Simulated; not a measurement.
Consider the energy of the reaction as written. Reaction: 12 C (graphite) + 3 N2 (gas) → cell A. Negative: the products are lower in energy.

Cell A: a layer of C (graphite, P6₃/mmc), 18 atoms, hexagonal cell of 8.54 Å (63.1 Å²), symmetry P6/mmm within 0.02 Å, 0.0 Å thick under 16 Å of vacuum, in-plane vectors held at the crystal's; planes from bottom to top: C12N6, all atoms in one plane; 6 C missing from the crystal's sites; added, foreign or displaced atoms, within the planes: six times N bound to 2 C at 1.35 Å; spin state with PBE: run without spin, k-point mesh 4×4×1.
```
CELL_PARAMETERS angstrom
      8.53888     0.00000     0.00000
      4.26944     7.39488     0.00000
      0.00000     0.00000    16.00000
ATOMIC_POSITIONS crystal
  C  0.17203 0.00270 0.50000
  C  0.16130 0.33063 0.50000
  N  0.32943 0.00390 0.50000
  C  0.00270 0.17203 0.50000
  C  0.33063 0.16130 0.50000
  N  0.00390 0.32943 0.50000
  C  0.00270 0.82527 0.50000
  C  0.33063 0.50807 0.50000
  N  0.00390 0.66667 0.50000
  C  0.17203 0.82527 0.50000
  C  0.16130 0.50807 0.50000
  N  0.32943 0.66667 0.50000
  C  0.82527 0.17203 0.50000
  C  0.50807 0.16130 0.50000
  N  0.66667 0.32943 0.50000
  C  0.82527 0.00270 0.50000
  C  0.50807 0.33063 0.50000
  N  0.66667 0.00390 0.50000
```

Reference: C (graphite, P6₃/mmc), 48 atoms in the cell, the relaxed perfect crystal repeated, atoms not moved again, k-point mesh 4×4×4 on the run's own vectors.

Reference: an isolated N2 molecule (singlet) in a box of 11 × 11 × 13 Å.

Plane-wave PAW calculations with the program, its PAW set soft_1, cutoff 420 eV, 500 eV for r2SCAN. The structures are at rest with PBE+D3(BJ), within the held lattices; other levels are single points on them. HSE06 runs on coarser k-point meshes, mended by the PBE difference between the two meshes. Some cells are metallic or hold partly filled levels, where a hybrid on a coarse mesh is less sure. Neutral cells; Fermi-Dirac smearing of at most 0.05 eV in the solids, energies taken to zero width. The lattices are those relaxed with PBE+D3(BJ), so at other levels the solids can be strained, which adds to the spread. A dispersion term (D3(BJ), or D4 for r2SCAN) was computed beside these levels and is taken off wherever the name lacks it. Space groups of crystals are read within 0.01 Å. No zero-point or thermal terms. The structures are the rest points that the relaxations reached, not proven lowest. Values are for these cell sizes. Cell A has symmetry P6/mmm within 0.02 Å and got no random move, so less symmetric positions, which may lie lower, weren't tried.

### Question
Give the value at the level r2SCAN.

### Answer
5.51 eV, for 12 C (graphite) + 3 N2 (gas) → cell A.

### Question
What do the other levels give, and how wide is the spread?

### Answer
| Level | value (eV) | less r2SCAN |
|---|---|---|
| PBE | 4.84 | -0.67 |
| PBE+D3(BJ) | 5.54 | 0.03 |
| r2SCAN+D4 | 5.96 | 0.45 |
| HSE06 | 5.39 | -0.12 |

The levels shown span 1.12 eV, from PBE (4.84) to r2SCAN+D4 (5.96).
